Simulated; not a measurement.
The reference is InHO₂ (space group Pmn2_1, No. 31; a = 3.2918 Å, b = 4.5634 Å, c = 5.2942 Å).

Modification: an isotropic linear strain of +0.84 %, atoms relaxed at fixed cell.

Levels (PAW): PBEsol (420 eV, no spin-orbit coupling); r2SCAN (500 eV, without spin-orbit coupling); HSE06 (420 eV, scalar-relativistic without spin-orbit coupling).

One geometry, relaxed with PBEsol, under each level:

```json
[
 {"level": "PBEsol", "band gap": "1.82 eV", "lowest conduction level above the VBM at special points": "Γ 1.82 eV; Y 4.41 eV; Z 4.65 eV; T 5.51 eV", "pressure": "-31.6 kbar"},
 {"level": "r2SCAN", "band gap": "2.46 eV", "lowest conduction level above the VBM at special points": "Γ 2.46 eV; Y 5.11 eV; Z 5.29 eV; T 6.22 eV", "pressure": "-39.8 kbar"},
 {"level": "HSE06", "band gap": "3.43 eV", "lowest conduction level above the VBM at special points": "Γ 3.43 eV; Y 6.16 eV; Z 6.35 eV", "pressure": "–"}
]
```

Single points use the geometry relaxed with PBEsol. Their cutoffs differ, which shifts pressures a little. Whether these cells are dynamically stable was not tested.
